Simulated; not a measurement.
Start of a relaxation of Ni2Si (1 0 0) on silicon (1 1 1) (film strained to the substrate, started from cuts of the bulks and a machine-learned relaxation; slabs Si20 and Si6Ni14, which can lie off the formulas), prepared with a machine-learned potential:

```xyz
40
Lattice="6.6994 0.0000 0.0160 0.0000 3.8679 0.0086 0.3461 -1.7119 24.3823" Properties=species:S:1:pos:R:3 pbc="T T T"
Si     3.1260     2.5235     1.2982
Si     6.4640     0.6710     1.3188
Si     5.3711     2.5434     0.4374
Si     2.1147     0.5461     0.3581
Si     0.8730     2.4494     4.4681
Si     4.2240     0.5126     4.4704
Si     3.1085     2.4496     3.6738
Si     6.4605     0.5211     3.6872
Si     5.3230     2.4261     7.6417
Si     1.9728     0.4936     7.6247
Si     0.8604     2.4307     6.8391
Si     4.2091     0.4952     6.8435
Si     3.0636     2.4163    10.7821
Si     6.4215     0.4805    10.8012
Si     5.3075     2.4169    10.0067
Si     1.9530     0.4842     9.9855
Si     0.8052     2.4030    13.9641
Si     4.1522     0.4777    13.8465
Si     3.0222     2.4140    13.1337
Si     6.4146     0.4731    13.1639
Si     5.0905     2.3327    16.7519
Si     1.7025     0.3949    16.9849
Ni     4.0085     0.3921    16.0053
Ni     0.5746     2.3323    16.1390
Ni     0.8924     2.3288    18.6487
Ni     3.6821     0.3843    18.4712
Ni     2.8922     2.3246    17.1553
Ni     6.1341     0.3955    17.4979
Si     6.3229     0.3831    19.7357
Si     4.8672     2.2619    22.2518
Si     2.9960     2.3089    19.6481
Si     1.5120     0.2913    22.3829
Ni     4.2325     0.3211    20.8819
Ni     0.2188     2.3031    21.0839
Ni     0.6066    -1.6688    23.5758
Ni     3.6930     0.3086    23.4375
Ni     1.8016     0.3836    20.1727
Ni     2.6626     2.2385    21.9926
Ni     5.1715     2.3149    19.1600
Ni     6.0176     0.3107    22.6094
```

All values below come from PBE (plane waves to 420 eV, PAW). Scalar-relativistic, without spin–orbit coupling; the runs are not spin-polarised. Its k-point mesh 4×7×1, Fermi–Dirac width 0.05 eV.

Held fixed: cell quantities a, b, gamma; free forces relaxed under 0.04 eV/Å.

Question: What does it relax into, and how much energy is released?

Answer: The energy falls by 0.430 eV, and the end has space group P1.

```xyz
40
Lattice="6.6991 -0.0001 0.0559 0.0000 3.8679 0.0045 0.4908 -1.7383 24.4710" Properties=species:S:1:pos:R:3 pbc="T T T"
Si     3.1099     2.5899     1.3297
Si     6.4239     0.6552     1.4012
Si     5.3603     2.5280     0.4760
Si     2.0313     0.5912     0.4251
Si     0.9850     2.3222     4.4576
Si     4.3300     0.3973     4.4664
Si     3.2168     2.3312     3.6774
Si     6.5786     0.3870     3.7264
Si     5.4053     2.3484     7.6486
Si     2.0582     0.4137     7.6148
Si     0.9481     2.3479     6.8262
Si     4.2954     0.4154     6.8434
Si     3.1408     2.3434    10.7938
Si     6.5039     0.4092    10.8179
Si     5.3843     2.3440    10.0237
Si     2.0394     0.4101     9.9802
Si     0.8736     2.3399    14.0244
Si     4.2565     0.4065    13.9485
Si     3.1048     2.3416    13.1654
Si     6.4995     0.4072    13.1857
Si     5.2492     2.3467    16.5782
Si     1.8327     0.4119    17.0299
Ni     4.0840     0.4126    16.1837
Ni     0.7822     2.3453    16.2957
Ni     1.0097     2.3442    18.7643
Ni     3.7443     0.4096    18.6259
Ni     3.0604     2.3452    17.3293
Ni     6.2467     0.4106    17.5647
Si     6.3550     0.4107    19.8581
Si     4.9583     2.3293    22.4381
Si     3.0752     2.3416    19.8091
Si     1.6234     0.3597    22.6620
Ni     4.3169     0.4271    21.0127
Ni     0.2518     2.3498    21.1375
Ni     0.6522    -1.5945    23.6339
Ni     3.7889     0.2797    23.5439
Ni     1.8574     0.4061    20.3903
Ni     2.7250     2.2873    22.1248
Ni     5.2480     2.3452    19.0843
Ni     6.1103     0.3897    22.6837
```
